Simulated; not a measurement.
Antifluorite Na2Te, treated with PBEsol (plane waves, PAW).

Settings: plane-wave cutoff 520 eV, 8×8×8 k mesh, Fermi–Dirac smearing 0.01 eV, scalar-relativistic PAW data made under PBE.

Computed at the level's own relaxed cell.

Problem. What does this level give for the pressure derivative B′ of the bulk modulus, equilibrium volume per atom, band gap and lattice parameter a?

Solution. 
- pressure derivative B′ of the bulk modulus: 4.3
- equilibrium volume per atom: 31.72 Å³/atom
- band gap: 2.02 eV
- lattice parameter a: 7.247 Å

Spin–orbit coupling is not included; with these elements it can move the gap by several tenths of an eV or more.

It cost about 40 core-seconds (a rough figure) of CPU time.
